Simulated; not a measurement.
# Harmonic thermodynamics of rock salt SrTe

Per mole of formula units at the relaxed static volume; finite displacements on a 6×6×6 mesh, LDA functional, plane-wave PAW, k mesh 6×6×6; sums on an interpolated 12×12×12 mesh. Spin-orbit coupling is not included. Zero-point energy 3.57 kJ/mol.

| T (K) | F_vib (kJ/mol) | S (J/mol/K) | C_V (J/mol/K) |
|---|---|---|---|
| 100 | 1.94 | 39.5 | 41.7 |
| 150 | -0.51 | 57.4 | 45.9 |
| 200 | -3.73 | 70.8 | 47.6 |
| 250 | -7.55 | 81.6 | 48.4 |
| 300 | -11.85 | 90.4 | 48.8 |
| 400 | (withheld) | (withheld) | (withheld) |
| 600 | -44.68 | 124.6 | 49.6 |
| 800 | -71.10 | 138.9 | 49.7 |
| 1000 | -100.03 | 150.0 | 49.8 |

Q: What belongs in the gaps?

A: 
- 400, F_vib (kJ/mol): -21.63
- 400, S (J/mol/K): 104.5
- 400, C_V (J/mol/K): 49.3

Whether this phase is the stable one at each condition was not tested.

The PAW data sets were generated under PBE and serve the other functionals too.
